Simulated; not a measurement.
Consider Sb in the fcc (Cu type) structure (space group Fm-3m, No. 225; a = 4.714 Å; relaxed with 0.1 eV smearing). Axes: x, y, z lie along the cube axes.

Calculations: PBEsol (PAW; 420 eV plane waves; no spin-orbit coupling).

Base values:

| Item | Result |
|---|---|
| Shortest interatomic distance | 3.334 Å |

One thing is altered: uniaxial stress, 0.5 GPa tension along x, with the cell and atoms free to relax against it.

Question: Predict the new strain response.

Answer: The strain response (xx, yy, zz) comes out as (+15.38, −6.15, −6.15) %.

Question: What does the calculation give for the shortest interatomic distance after the change?

Answer: The shortest interatomic distance decreases by 0.2051 Å (3.334 Å → 3.128 Å).

Stability under load was not tested beyond the relaxation. Under uniaxial stress, 0.5 GPa tension along x the cell changed shape so far that it is another structure. This is not the structure that Sb has at room temperature and ambient pressure.
